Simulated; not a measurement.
## Pressure series in InN

Take InN in the wurtzite structure (space group P6_3mc, No. 186; a = 3.581 Å, c = 5.788 Å) as the base.

Cell and atoms are relaxed at each pressure.

Levels (PAW, earlier PAW set): PBE (420 eV, no spin-orbit coupling); r2SCAN (500 eV, no spin-orbit coupling).

The base cell above is that of PBE; each level relaxes its own structures.

| case | volume per atom, PBE | volume per atom, r2SCAN |
|---|---|---|
| pressure −2 GPa | 16.34 Å³ | 15.83 Å³ |
| pressure −1 GPa | 16.20 Å³ | 15.71 Å³ |
| pressure 1.8 GPa | 15.84 Å³ | 15.41 Å³ |
| pressure 4.2 GPa | 15.56 Å³ | 15.17 Å³ |
| pressure 9 GPa | 15.08 Å³ | 14.74 Å³ |
| pressure 18 GPa | 14.34 Å³ | 14.08 Å³ |
| pressure 30 GPa | 13.59 Å³ | 13.39 Å³ |
| pressure 45 GPa | 12.87 Å³ | 12.71 Å³ |
| pressure 60 GPa | 11.83 Å³ | 11.70 Å³ |

PBE lies above r2SCAN in every row, by 0.13 Å³ to 0.51 Å³. They put the cases in the same order.

A case with no gap was solved on a k-mesh chosen for an insulator, which is coarse for it. From pressure 60 GPa on, the axis ratios lie over 15 % from the base's, so the cell there is far from its starting form. Load acts through the strain it causes; cell and atoms are relaxed under it. No phonon test of stability was made. Tetrahedral semiconductors of this kind turn to denser phases somewhere between about 1 and 50 GPa; those were not computed, so compressed cells here can lie past the real transition. The final runs are not spin-polarised. Along this pressure series the structure jumps between pressure 45 GPa and pressure 60 GPa; cells beyond that are another form of it.
